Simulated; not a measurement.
Cells marked so need not be the phases stable at ambient conditions, and some may be hypothetical.

The gap is the functional's own, uncorrected, and κ follows it; spin-orbit coupling is left out. Mid-gap values are interpolated between the computed energies.

A. Ca2Ge (Fm-3m, anti-fluorite, not sure to be the ambient phase, 3 atoms a cell, 30.9 Å³ an atom), along the normal of (110)
B. Cs2LiInCl6 (R-3m, not sure to be the ambient phase, 20 atoms a cell, 28.3 Å³ an atom), along the normal of (001)
C. GeSe2 (I-42d, not sure to be the ambient phase, 6 atoms a cell, 28.1 Å³ an atom), along the normal of (100)

Problem. Rank these by mid-gap decay constant of the slowest evanescent state (lowest first), as PBEsol gives it.

Solution. A (0.09 1/Å), C (0.17 1/Å), B (0.32 1/Å)
